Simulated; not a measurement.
Cost and result by functional for the adsorption energy of Br on the 1x1 (0001) surface of hexagonal WC (cut with top plane W), one in a 2x2 cell, started at the site 'over C at depth 1.4 Å', in the program (plane waves, PAW). Single points on the PBE structure, on one kind of machine; costs are rough ratios of the slab run's core time (references not counted) to the cheapest single point. r2SCAN's cost holds its higher cutoff (500 against 420 eV). Differences are taken from r2SCAN, which is one more functional and not a measurement.

Slab: 29 atoms, 8.4 Å thick at the start under the adsorbate (thin: gaps and levels are the slab's own); k 6x6x1, smearing 0.1 eV, dipole-corrected; 12 atoms held, the rest relaxed; symmetry of the start imposed; no spin, no spin-orbit, no U, no dispersion correction. At the end it is bonded to 3 W. In PBE it is, or lies within 0.03 eV of, the lowest of the starts that converged. These notes are the PBE run's. Adsorption energies are against ½ Br2(g). A negative adsorption energy means that the adsorbate is more stable on the surface than in its reference.

```
functional                     relative cost  adsorption energy (eV)  less r2SCAN (eV)
-----------------------------  -------------  ----------------------  ----------------
RPBE                                       1                   -2.27              0.63
r2SCAN                                     2                   -2.90              0.00
PBE (the relaxed run's value)              –                   -2.57              0.33
```

RPBE binds Br most weakly and r2SCAN most strongly, with PBE between them. Differences are of unrounded values. Closeness to r2SCAN is no proof of accuracy.

The program is a code for electronic structure.
